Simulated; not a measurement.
## A computed series for Ge: pressure series

Base system: Ge in the diamond structure (space group Fd-3m, No. 227; a = 5.700 Å).

Cell and atoms are relaxed at each pressure.

The values are results of PBE-D3(BJ), no spin-orbit coupling, not measurements.

Two rows of this table had their results exchanged by mistake.

```csv
pressure,volume per atom (Å³),shortest distance (Å),band gap
P = −2 GPa,23.96,2.497,zero
P = −1 GPa,23.53,2.482,zero
P = 0.3 GPa,23.04,2.464,zero
P = 0.7 GPa,22.17,2.433,0.22 eV
P = 1.5 GPa,22.63,2.450,under 0.05 eV
P = 3 GPa,22.90,2.459,zero
P = 5 GPa,21.65,2.414,0.32 eV
P = 7.5 GPa,21.08,2.392,0.41 eV
P = 10 GPa,20.58,2.373,0.42 eV
```

Task: Which two?

Result: The rows for P = 0.7 GPa and P = 3 GPa: the volume has to fall steadily with pressure, so 22.90 Å³ belongs to P = 0.7 GPa and 22.17 Å³ to P = 3 GPa.

Relaxations can't break the symmetry they start with, and stability was not tested. The base started in C2/m and relaxed to Fd-3m at this level. A zero or small gap at this level can be the functional's error rather than a property of the material.
